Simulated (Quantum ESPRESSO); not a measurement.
Output of a Quantum ESPRESSO run (abridged):

```
     G-vector sticks info
     --------------------
     sticks:   dense  smooth     PW     G-vecs:    dense   smooth      PW
     Sum        1003     499    151               125475    44407    7375

     bravais-lattice index     =            0
     lattice parameter (alat)  =       6.7279  a.u.
     unit-cell volume          =    1298.1298 (a.u.)^3
     number of atoms/cell      =            3
     number of atomic types    =            2
     number of electrons       =        26.00
     number of Kohn-Sham states=           17
     kinetic-energy cutoff     =      40.0000  Ry
     charge density cutoff     =     320.0000  Ry
     scf convergence threshold =      1.0E-11
     mixing beta               =       0.7000
     number of iterations used =            8  plain     mixing
     Exchange-correlation= SLA  PW   PSX  PSC
                           (   1   4  10   8   0   0   0)

     crystal axes: (cart. coord. in units of alat)
               a(1) = (   1.000000   0.000000   0.000000 )
               a(2) = (  -0.500000   0.866026   0.000000 )
               a(3) = (   0.000000   0.000000   4.922171 )

     reciprocal axes: (cart. coord. in units 2 pi/alat)
               b(1) = (  1.000000  0.577350 -0.000000 )
               b(2) = (  0.000000  1.154700  0.000000 )
               b(3) = (  0.000000 -0.000000  0.203162 )

     ./te_pbesol_v1.uspp.F.UPF
     Pseudo is Ultrasoft + core correction, Zval =  6.0
     Using radial grid of  891 points,  5 beta functions with:
     Q(r) pseudized with  6 coefficients,  rinner =    1.800   1.800   1.800
                                                       1.800   1.800

     ./mo_pbesol_v1.uspp.F.UPF
     Pseudo is Ultrasoft + core correction, Zval = 14.0
     Using radial grid of  889 points,  6 beta functions with:
     Q(r) pseudized with  6 coefficients,  rinner =    1.000   1.000   1.000
                                                       1.000   1.000

     atomic species   valence    mass     pseudopotential
     Te                6.00   127.60000     Te( 1.00)
     Mo               14.00    95.95000     Mo( 1.00)

     No symmetry found

   Cartesian axes

     site n.     atom                  positions (alat units)
         1        Te     tau(   1) = (  -0.0188705   0.5466240   4.4376913  )
         2        Te     tau(   2) = (   0.0223440   0.6093269   0.4925370  )
         3        Mo     tau(   3) = (  -0.0034745  -0.0012497  -0.0080576  )

   Crystallographic axes

     site n.     atom                  positions (cryst. coord.)
         1        Te     tau(   1) = (  0.2967230  0.6311870  0.9015720  )
         2        Te     tau(   2) = (  0.3741390  0.7035900  0.1000650  )
         3        Mo     tau(   3) = ( -0.0041960 -0.0014430 -0.0016370  )

     number of k points=    20
                       cart. coord. in units 2pi/alat
        k(    1) = (   0.0000000   0.0000000   0.0000000), wk =   0.0555556
        k(    2) = (   0.0000000   0.1924501   0.0000000), wk =   0.1111111
        k(    3) = (   0.0000000   0.3849001   0.0000000), wk =   0.1111111
   [... 17 lines left out ...]

     Dense  grid:   125475 G-vectors     FFT dimensions: (  40,  40, 192)

     Smooth grid:    44407 G-vectors     FFT dimensions: (  27,  27, 135)

     Initial potential from superposition of free atoms

     starting charge      25.9986, renormalised to      26.0000

     negative rho (up, down):  1.050E-03 0.000E+00

     Self-consistent Calculation

     iteration #  1     ecut=    40.00 Ry     beta= 0.70
     Davidson diagonalization with overlap

---- Real-time Memory Report at c_bands before calling an iterative solver
           431 MiB given to the printing process from OS
            88 MiB allocation reported by mallinfo(arena+hblkhd)
------------------
     ethr =  1.00E-02,  avg # of iterations =  2.0

     negative rho (up, down):  1.060E-03 0.000E+00

     total energy              =    -191.88217415 Ry
     estimated scf accuracy    <       0.51471445 Ry

     iteration #  2     ecut=    40.00 Ry     beta= 0.70
     Davidson diagonalization with overlap

---- Real-time Memory Report at c_bands before calling an iterative solver
           478 MiB given to the printing process from OS
           133 MiB allocation reported by mallinfo(arena+hblkhd)
------------------
     ethr =  1.98E-03,  avg # of iterations =  9.1

     negative rho (up, down):  2.038E-08 0.000E+00

     total energy              =    -191.04332217 Ry
     estimated scf accuracy    <      10.95049135 Ry

     iteration #  3     ecut=    40.00 Ry     beta= 0.70
     Davidson diagonalization with overlap

---- Real-time Memory Report at c_bands before calling an iterative solver
           479 MiB given to the printing process from OS
           135 MiB allocation reported by mallinfo(arena+hblkhd)
------------------
     ethr =  1.98E-03,  avg # of iterations =  6.8

     negative rho (up, down):  3.906E-08 0.000E+00

     total energy              =    -192.22350289 Ry
     estimated scf accuracy    <       0.16844058 Ry

   [... 9 blocks of this kind left out ...]

     iteration # 13     ecut=    40.00 Ry     beta= 0.70
     Davidson diagonalization with overlap

---- Real-time Memory Report at c_bands before calling an iterative solver
           490 MiB given to the printing process from OS
           144 MiB allocation reported by mallinfo(arena+hblkhd)
------------------
     ethr =  3.20E-12,  avg # of iterations =  2.2

     negative rho (up, down):  9.788E-04 0.000E+00

     total energy              =    -192.24279585 Ry
     estimated scf accuracy    <          2.9E-11 Ry

     iteration # 14     ecut=    40.00 Ry     beta= 0.70
     Davidson diagonalization with overlap

---- Real-time Memory Report at c_bands before calling an iterative solver
           490 MiB given to the printing process from OS
           144 MiB allocation reported by mallinfo(arena+hblkhd)
------------------
     ethr =  1.12E-13,  avg # of iterations =  3.8

     negative rho (up, down):  9.788E-04 0.000E+00

     End of self-consistent calculation

          k = 0.0000 0.0000 0.0000 (  5539 PWs)   bands (ev):

   -59.8753 -34.0601 -33.9656 -33.9609 -11.9970 -10.8736  -4.3298  -1.3201
    -1.2353  -0.6858  -0.3939  -0.2612   0.5048   3.6337   3.8164   4.1297
     4.3039

     occupation numbers
     1.0000   1.0000   1.0000   1.0000   1.0000   1.0000   1.0000   1.0000
     1.0000   1.0000   1.0000   1.0000   1.0000   0.0000   0.0000   0.0000
     0.0000

          k = 0.0000 0.1925 0.0000 (  5536 PWs)   bands (ev):

   -59.8731 -34.0553 -33.9940 -33.9686 -11.6315 -10.6347  -3.9550  -2.0528
    -1.5485  -0.9307  -0.7364  -0.0714   0.3595   2.6199   3.1063   3.4591
     4.1735

     occupation numbers
     1.0000   1.0000   1.0000   1.0000   1.0000   1.0000   1.0000   1.0000
     1.0000   1.0000   1.0000   1.0000   1.0000   0.0000   0.0000   0.0000
     0.0000

   [... 18 blocks of this kind left out ...]

     highest occupied, lowest unoccupied level (ev):     0.6994    1.6641

!    total energy              =    -192.24279585 Ry
     estimated scf accuracy    <          3.4E-12 Ry

     The total energy is the sum of the following terms:
     one-electron contribution =    -704.00201138 Ry
     hartree contribution      =     353.77215207 Ry
     xc contribution           =     -48.05642713 Ry
     ewald contribution        =     206.04349058 Ry

     convergence has been achieved in  14 iterations

     negative rho (up, down):  9.788E-04 0.000E+00

     Forces acting on atoms (cartesian axes, Ry/au):

     atom    1 type  1   force =     0.01352577    0.03503596   -0.05460429
     atom    2 type  1   force =    -0.02845591   -0.02904844    0.01573574
     atom    3 type  2   force =     0.01493014   -0.00598752    0.03886855

     Total force =     0.089793     Total SCF correction =     0.000004

     negative rho (up, down):  9.788E-04 0.000E+00
          total   stress  (Ry/bohr**3)                   (kbar)     P=        8.58
  -0.00000840   0.00000161  -0.00010714           -1.24        0.24      -15.76
   0.00000161   0.00000901  -0.00016179            0.24        1.33      -23.80
  -0.00010714  -0.00016179   0.00017445          -15.76      -23.80       25.66

   JOB DONE.
```

Problem. Write an input that gives this output.

Solution. Other spellings and defaults could give the same log, and not every line can be read from it. The input that was run (DFT, PBEsol, plane waves, GBRV 1.5 ultrasoft (PBESOL) pseudopotentials):

```fortran
&control
   calculation = 'scf'
   outdir = './tmp'
   pseudo_dir = './'
   verbosity = 'high'
   tprnfor = .true.
   tstress = .true.
/
&system
   ibrav = 0
   celldm(1) = 6.727859641
   nat = 3
   ntyp = 2
   ecutwfc = 40
   ecutrho = 320
   occupations = 'fixed'
   nbnd = 17
/
&electrons
   conv_thr = 1.0e-11
   mixing_beta = 0.7
/
ATOMIC_SPECIES
Te   127.6000  te_pbesol_v1.uspp.F.UPF
Mo    95.9500  mo_pbesol_v1.uspp.F.UPF
CELL_PARAMETERS alat
   1.000000000     0.000000000     0.000000000
  -0.500000000     0.866025510     0.000000000
   0.000000000     0.000000000     4.922170758
ATOMIC_POSITIONS alat
Te   -0.018870500    0.546624043    4.437691335
Te    0.022344000    0.609326888    0.492537017
Mo   -0.003474500   -0.001249675   -0.008057593
K_POINTS automatic
6 6 1  0 0 0
```

The starting cell comes from a database of computed structures (which also holds hypothetical and non-ambient phases and stackings), without a prior relaxation at this level. Its atoms were displaced at random from the sites of space group no. 187. Spin-orbit coupling is off. Forces in this geometry exceed 1 eV/Å.
